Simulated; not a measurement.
**A computed series for MoSe2: pressure series**

Start from MoSe2 in the 2H-MoS2 type structure (space group P6_3/mmc, No. 194; a = 3.277 Å, c = 12.731 Å; layered, stacked along the Cartesian z axis).

Cell and atoms are relaxed at each pressure.

Levels (PAW, earlier PAW set): PBE-D3(BJ) (420 eV, without spin-orbit coupling); r2SCAN+rVV10 (500 eV, scalar-relativistic without spin-orbit coupling).

The base cell above is that of PBE-D3(BJ); each level relaxes its own structures.

| case | lattice parameter a, PBE-D3(BJ) | lattice parameter a, r2SCAN+rVV10 |
|---|---|---|
| pressure −1 GPa | 3.289 Å | 3.316 Å |
| pressure 3 GPa | 3.244 Å | ___ |
| pressure 7 GPa | 3.207 Å | ___ |
| pressure 15 GPa | 3.144 Å | 3.178 Å |
| pressure 30 GPa | 3.055 Å | ___ |
| pressure 50 GPa | 2.964 Å | 3.000 Å |
| pressure 75 GPa | 2.878 Å | ___ |
| pressure 100 GPa | 2.810 Å | 2.844 Å |

Question: Complete the table.

Answer: 
- pressure 3 GPa, lattice parameter a, r2SCAN+rVV10: 3.274 Å
- pressure 7 GPa, lattice parameter a, r2SCAN+rVV10: 3.238 Å
- pressure 30 GPa, lattice parameter a, r2SCAN+rVV10: 3.089 Å
- pressure 75 GPa, lattice parameter a, r2SCAN+rVV10: 2.913 Å

PBE-D3(BJ) lies below r2SCAN+rVV10 in every row, by 0.027 Å to 0.036 Å. They put the cases in the same order.

A case with no gap was solved on a k-mesh chosen for an insulator, which is coarse for it. Load acts through the strain it causes; cell and atoms are relaxed under it. Whether these cells are dynamically stable was not tested. No other phases were tried under pressure. The final runs are not spin-polarised.
